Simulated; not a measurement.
## Te_S in monolayer 1T SnS2

Method: PBE, PAW (plane waves to 420 eV). Details: 48-site cell; 3×3×1 Γ-centred k-points; start: the S site; no spin–orbit coupling.

Neighbours after relaxation, in Å: of the Te atom: Sn 2.90, Sn 2.90, Sn 2.90.

```csv
charge,moment (μB),point group,largest move off a lattice site (Å)
0,not spin-polarised,C3v,0.53
```

Point groups are those of the whole cell at tolerances of 0.03 and 0.1 Å ("near" where only the looser one holds); none is given for unsettled states.

All states together cost about 50 core-minutes (a rough figure).
